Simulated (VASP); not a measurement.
## PbS: energy against volume

PbS (rock salt, Fm-3m, 26.627 Å³/atom and stress up to 0.05 GPa in the relaxed cell, cube axes along x, y and z) under an equal strain ε along all three axes. r2SCAN in VASP (plane waves, PAW), 480 eV, 10×10×10 Γ-centred mesh, Gaussian smearing 0.05 eV; ions are relaxed, or left where forces stay under 0.02 eV/Å, within the symmetry of each cell.

Here V stands for volume and E for E less E0.

| volume (Å³/atom) | E less E0 (meV/atom) | pressure (GPa) |
|---|---|---|
| 24.302 | ? | ? |
| 25.061 | 19.75 | 4.08 |
| 25.447 | 11.15 | 2.97 |
| 25.836 | 5.07 | 1.93 |
| 26.230 | 1.39 | 0.96 |
| 26.627 | 0.00 | 0.05 |
| 27.029 | 0.79 | -0.79 |
| 27.434 | 3.66 | -1.58 |
| 27.844 | 8.50 | -2.31 |
| 28.257 | 15.22 | -2.99 |

Taking the third-order Birch-Murnaghan form, a cubic in V^(-2/3) for E over the 9 complete rows: With u = V^(-2/3) - 0.1122, the rows have u = 0.0045708, 0.0033870, 0.0022238, 0.0010751, -0.0000536, -0.0011684, -0.0022638, -0.0033457, -0.0044090. Least squares gives E = 0.017 + 346.1·u + 864635·u² + 929017·u³. Residuals (row less fit): -0.002, 0.006, -0.003, 0.000, -0.001, -0.001, 0.006, -0.003, 0.001; standard error 0.004 (degrees of freedom: 5). Its minimum lies at u = -0.0002002, so V0 = (0.1119998)^(-3/2) = 26.68. There d²E/du² = 1728000 and d³E/du³ = 5574000, so B0 = (4/9) × 26.68^(-7/3) × 1728000 × 0.160218 = 57.9 GPa (the last factor turns the table's units into GPa).

What does the fit predict for E at V = 24.302, and how far is the calculated value from it?

u = 0.0069897, so E = 0.017 + 346.1 × 0.0069897 + 864635 × 0.0069897² + 929017 × 0.0069897³ = 44.996 meV/atom. The calculation gives 45.01 meV/atom, 0.014 meV/atom above the prediction (0.0 % of the range of E in the table). The row lies outside the fitted rows, so this is an extrapolation. The scatter of the fitted rows lies at the last printed digit.

Spin-orbit coupling is left out, which can shift these values for the heavy elements here. Other structures, which can take over under pressure, weren't tried. The same form fitted to the pressure column gives B0' = 4.3. Rows are the converged runs of the series near zero and its far end; series whose fitted rows scatter by over a few per cent of the range, as at a crossing or softening among them, aren't shown in this form.
